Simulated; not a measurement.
Take PbS in the rock salt structure (space group Fm-3m, No. 225; a = 6.009 Å) as the base. Axes: x, y, z lie along the cube axes.

All numbers come from PBE, no SOC, earlier PAW set.

Before the change:

The pressure comes out as 0.00 GPa.

One thing is altered: biaxial strain −1.57 %, plane normal [110], relaxed out of plane (Cartesian); in-plane vectors clamped, the third vector and the atoms free.

Question: What happens to the pressure and energy relative to the base?

Answer: The pressure (mean of the normal stresses, compression positive) goes from zero to 1.10 GPa; the energy goes up by 4.3 meV/atom.

Stability against distortions was not tested.
